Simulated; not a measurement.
# Short convergence ladders for a (001) slab of MoSi2 (cut from a parent of space group no. 139; 6 atoms in the cell)

```xyz
6
Lattice="3.1940 0.0000 0.0000 0.0000 3.1940 0.0000 0.0000 0.0000 20.4829" Properties=species:S:1:pos:R:3 pbc="T T T"
Si     1.5970     1.5970    13.4829
Si     0.0000     0.0000     7.0000
Mo     0.0000     0.0000    12.1941
Si     0.0000     0.0000     9.5775
Si     1.5970     1.5970    10.9053
Mo     1.5970     1.5970     8.2887
```

Base method: PBE (plane waves, PAW).

Base settings: basis.ecutwfc = 420 eV; kpoints.mp_grid.grid = 9 9 1; hamiltonian.xc = pbe; hamiltonian.pseudopotentials = {kind: paw} (the program's default PAW files); scf.occupations.method = gaussian; scf.occupations.width = 0.1 eV.

The count of work is k-points × plane waves × bands × iterations; it is no time. 

**The vacuum**

The mesh stays at the base's, so the ladder's end is converged at best in this setting alone.

Only quantities that move along the ladder and can be compared are tabulated.

```csv
vacuum between outermost atoms (Å),free energy less the last step's (meV/atom),largest difference of a force vector from the last step's (eV/Å),count of work / last
3.0,-76.62,0.444,0.26
4.0,-16.99,0.216,0.33
5.0,-4.23,0.056,0.31
6.0,-1.49,0.017,0.34
7.0,-0.52,0.006,0.37
8.0,-0.17,0.002,0.40
10.0,-0.02,0.000,0.46
12.0,0.00,0.000,0.50
14.0,0.00,0.000,0.56
17.0,0.00,0.000,0.64
20.0,0.00,0.000,0.73
25.0,0.00,0.000,0.86
30.0,0.00,0.000,1.0
```

Smallest vacuum between outermost atoms (Å) that holds the forces within 0.005 eV/Å of the last step, with all finer ones: 8.0, at 0.40 of the last step's count of work; the step before is off by 0.006 eV/Å.

Smallest vacuum between outermost atoms (Å) that holds the free energy within 1 meV/atom of the last step, with all finer ones: 7.0, at 0.37 of the last step's count of work; the step before is off by 1.5 meV/atom.

**The plane-wave cutoff**

The mesh stays at the base's, so the ladder's end is converged at best in this setting alone.

Only quantities that move along the ladder and can be compared are tabulated.

| basis.ecutwfc | free energy less the last step's (meV/atom) | largest difference of a force vector from the last step's (eV/Å) | count of work / last |
|---|---|---|---|
| 210 eV | 916.17 | 0.189 | 0.15 |
| 250 eV | 226.68 | 0.081 | 0.20 |
| 295 eV | 36.18 | 0.028 | 0.24 |
| 355 eV | 2.96 | 0.002 | 0.27 |
| 420 eV | 0.55 | 0.000 | 0.35 |
| 505 eV | 0.13 | 0.000 | 0.46 |
| 630 eV | 0.05 | 0.000 | 0.65 |
| 840 eV | 0.00 | 0.000 | 1.0 |

Coarsest basis.ecutwfc that holds the free energy within 0.5 meV/atom of the last step, with all finer ones: 505 eV; the step before is off by 0.55 meV/atom.

Coarsest basis.ecutwfc that holds the forces within 0.02 eV/Å of the last step, with all finer ones: 355 eV, at 0.27 of the last step's count of work; the step before is off by 0.028 eV/Å.

On the base run: the starting cell has typed, rounded lattice constants, without a prior relaxation at this level. The slab is cut from that crystal, and its faces are unrelaxed. Its lattice was rescaled by up to half a per cent. Spin polarisation is off.

Keys are those of the program.
